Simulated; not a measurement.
Take TlPO4 (space group Cmcm, No. 63; a = 5.4412 Å, b = 8.1323 Å, c = 7.1459 Å) as the base. Axes: x, y, z lie along a, b, c of the conventional cell.

The values are results of PBEsol, without spin-orbit coupling, not measurements.

Base values:

- Hole mass: 0.92 mₑ along a, 1.6 mₑ along b, 1.7 mₑ along c (at Y)
- Valley order: Γ 0.88 eV; Y (1/2, 1/2, 0) 2.05 eV

It is then changed as follows: uniaxial stress, 3 GPa compression along x; all other stress components relax to zero.

### Question
What happens to the electron mass, hole mass and valley order?

### Answer
The electron mass amounts to 0.33 mₑ along x, 0.30 mₑ across (at Γ); the hole mass changes from 0.92 mₑ along a, 1.6 mₑ along b, 1.7 mₑ along c (at Y) to 0.95 mₑ along x, 1.9 mₑ along y, 1.5 mₑ along z (at Y); the valley order (the lowest conduction-band minima on the path, energy above the VBM, named in the base's zone) becomes Γ 0.86 eV; Y (1/2, 1/2, 0) 2.11 eV (base: Γ 0.88 eV; Y (1/2, 1/2, 0) 2.05 eV).

Spin-orbit coupling, missing from the scalar runs, can matter with Tl. The levels and masses belong to the bands next to the band gap. Load acts through the strain it causes; cell and atoms are relaxed under it. Effective masses come from finite differences of ±0.01 Å⁻¹. Stability under load was not tested beyond the relaxation.
